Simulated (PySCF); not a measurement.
PySCF 2.14.0, PBE0/def2-svp: Al2(mu-Br)2(Cl)4 ([Cl][Al]([Cl])[Br].[Cl][Al]([Cl])[Br]), 8 atoms. The geometry is a generated start, not checked to be a minimum at this level.

| Item | Value |
|---|---|
| task | energy |
| method | pbe0 |
| basis | def2-svp |
| two-electron scheme | exact four-centre integrals |
| mol.max_memory | 1000 MB |
| mf.init_guess | minao (default) |
| mf.DIIS | CDIIS (default) |
| mf.diis_space | 8 (default) |
| mf.conv_tol | 1e-09 (default) |
| mf.grids.level | 3 (default) |
| basis functions | 172 |
| grid points | 154728 |

It runs on a single node (Intel Xeon 6 (Granite Rapids), 96 cores on 1 socket, 2 hardware threads a core, 3 L3 cache groups, 3 NUMA nodes).

Each time is the median wall time of two to five repeats, run one at a time on the otherwise empty machine; start-up is included. Unless noted, each process is bound to its own block of adjacent cores. Build: conda-forge: OpenMP (GNU), OpenBLAS with its own threads, libcint, Libxc. Other compilers and libraries give other times. Scratch files lie in a memory file system.

Measured:

```
cores                     layout  wall time
-----  -------------------------  ---------
1                       1 thread       33 s
2       2 threads, 1 BLAS thread       18 s
4       4 threads, 1 BLAS thread       10 s
8       8 threads, 1 BLAS thread      9.0 s
16     16 threads, 1 BLAS thread      8.5 s
32     32 threads, 1 BLAS thread      8.3 s
```

Q: Take a serial part s and a parallel part w, T = s + w/p on p cores. What does the fit give for 48 threads, 1 BLAS thread and for 64 threads, 1 BLAS thread, and what is measured?

A: A fit of relative deviations gives s = 6.7 s and w = 22 core-seconds; it misses the rows shown by at most 17 %.

```
cores                     layout    fit  measured  measured against fit
-----  -------------------------  -----  --------  --------------------
48     48 threads, 1 BLAS thread  7.1 s     8.2 s                 +15 %
64     64 threads, 1 BLAS thread  7.0 s     8.2 s                 +17 %
```

Efficiency, counted from 1 core, stays above one half up to 4 cores and is 46 % at 8. The time no longer falls beyond 16 cores (8.5 s; the least measured is 8.2 s on 48, level within 8 % or the scatter of repeats). The largest part on 96 cores, J and K builds, takes 23 s on 1 and 5.9 s there.
